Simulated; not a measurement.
Consider interstitial Li in CaCl2 (P4_2/mnm), charge state +1. These are PBE, PAW (plane waves to 420 eV) values and carry that method's errors.

Cell of 72 host sites held at the relaxed PBE lattice; the Γ point alone; Fermi-Dirac width 0.01 eV, spin-restricted; finite-size errors left in. Static, classical nuclei. The charge state is imposed; whether it is stable for some Fermi level was not computed. Sites that were not tried may lie lower.

Barriers: single points on a 2×2×2 k-point mesh shifted by half a step at the bands' geometries.

Relaxed starting cell (atoms counted from 1):

```xyz
73
Lattice="12.9066 0.0000 0.0000 0.0000 12.9066 0.0000 0.0000 0.0000 12.5996" Properties=species:S:1:pos:R:3 pbc="T T T"
Ca     3.2144     3.2224     2.1202
Ca     3.2256     3.2571     6.2891
Ca     3.4026     3.2439    10.5569
Ca     3.2094     9.6408     2.1119
Ca     3.2791     9.6723     6.2828
Ca     3.2464     9.6749    10.5214
Ca     9.6920     3.2279     2.1206
Ca     9.6823     3.1928     6.2898
Ca     9.5074     3.2070    10.5570
Ca     9.6979     9.7163     2.1120
Ca     9.6276     9.6848     6.2828
Ca     9.6592     9.6823    10.5214
Ca     0.0367     0.0000     0.0300
Ca     0.0003     0.0056     4.1992
Ca     0.0200    -0.1663     8.3619
Ca    -0.0361     6.4499     0.0299
Ca     0.0001     6.4450     4.1992
Ca    -0.0201     6.6155     8.3623
Ca     6.4480    -0.0564     0.0373
Ca     6.4139     0.0210     4.2082
Ca     6.4544    -0.0289     8.3969
Ca     6.4581     6.5068     0.0375
Ca     6.4931     6.4294     4.2083
Ca     6.4523     6.4788     8.3971
Cl     4.5142     4.5224     0.0549
Cl     4.5186     4.4674     4.2131
Cl     4.5162     4.4722     8.3956
Cl     4.5047    10.8992     0.0241
Cl     4.5134    10.9191     4.1807
Cl     4.5185    10.9149     8.4142
Cl    10.9608     4.4321    -0.0451
Cl    10.9865     4.4453     4.2257
Cl    11.0861     4.3946     8.4984
Cl    10.9632    10.9820    -0.0168
Cl    10.9787    10.9376     4.2269
Cl    10.9539    10.8915     8.4028
Cl     1.9457     2.0190    -0.0476
Cl     1.9204     2.0049     4.2251
Cl     1.8239     2.0528     8.4990
Cl     1.9438     8.3743    -0.0166
Cl     1.9287     8.4191     4.2267
Cl     1.9517     8.4661     8.4025
Cl     8.3916     1.9298     0.0543
Cl     8.3883     1.9830     4.2139
Cl     8.3912     1.9784     8.3963
Cl     8.4018     8.4584     0.0243
Cl     8.3937     8.4380     4.1808
Cl     8.3878     8.4420     8.4143
Cl     5.1410     1.2440     2.0914
Cl     5.1051     1.2336     6.3403
Cl     5.2002     1.2249    10.5146
Cl     5.1661     7.6898     2.1412
Cl     5.1803     7.6781     6.2904
Cl     5.1535     7.6841    10.5077
Cl    11.6459     1.2623     2.0946
Cl    11.6610     1.2445     6.3608
Cl    11.7123     1.3803    10.4256
Cl    11.6120     7.6955     2.1055
Cl    11.5585     7.6864     6.2714
Cl    11.6176     7.7000    10.5186
Cl     1.2603     5.1878     2.0945
Cl     1.2458     5.2050     6.3608
Cl     1.1960     5.0682    10.4262
Cl     1.2958    11.6617     2.1058
Cl     1.3495    11.6716     6.2710
Cl     1.2890    11.6575    10.5184
Cl     7.7653     5.2069     2.0915
Cl     7.8017     5.2164     6.3404
Cl     7.7064     5.2247    10.5148
Cl     7.7413    11.6675     2.1411
Cl     7.7269    11.6791     6.2903
Cl     7.7530    11.6729    10.5078
Li     0.0030     3.2227     9.4871
```
Cell charge +1.

End state 1 differs by these moves (Å; atoms that move under 0.08 Å are left out):

| atom | element | Δx | Δy | Δz |
|---|---|---|---|---|
| 3 | Ca | 0.00 | 0.00 | -0.08 |
| 4 | Ca | 0.07 | 0.03 | 0.04 |
| 5 | Ca | -0.07 | -0.03 | 0.04 |
| 9 | Ca | 0.00 | 0.00 | -0.08 |
| 10 | Ca | -0.07 | -0.03 | 0.04 |
| 11 | Ca | 0.07 | 0.03 | 0.04 |
| 13 | Ca | -0.02 | -0.17 | 0.04 |
| 15 | Ca | 0.02 | 0.17 | 0.04 |
| 16 | Ca | 0.02 | 0.17 | 0.04 |
| 18 | Ca | -0.02 | -0.17 | 0.04 |
| 31 | Cl | 0.12 | -0.03 | -0.02 |
| 33 | Cl | -0.12 | 0.04 | -0.02 |
| 34 | Cl | -0.01 | -0.09 | 0.05 |
| 36 | Cl | 0.01 | 0.09 | 0.05 |
| 37 | Cl | -0.12 | 0.04 | -0.02 |
| 39 | Cl | 0.12 | -0.03 | -0.02 |
| 40 | Cl | 0.01 | 0.09 | 0.05 |
| 42 | Cl | -0.01 | -0.09 | 0.05 |
| 57 | Cl | 0.00 | 0.00 | 0.18 |
| 63 | Cl | 0.00 | 0.00 | 0.18 |
| 73 | Li | -0.01 | 0.00 | 2.06 |

Question: What forward and backward barriers to end state 1 does PBE, PAW give?

Answer: forward 0.068 eV, backward 0.068 eV; at the saddle point atom 73 has neighbours 2 Cl at 2.39, 2 Cl at 2.78, 2 Cl at 2.81 Å. The saddle point's order was not checked, and it lies on a symmetry element of the cell, where a band can be held.
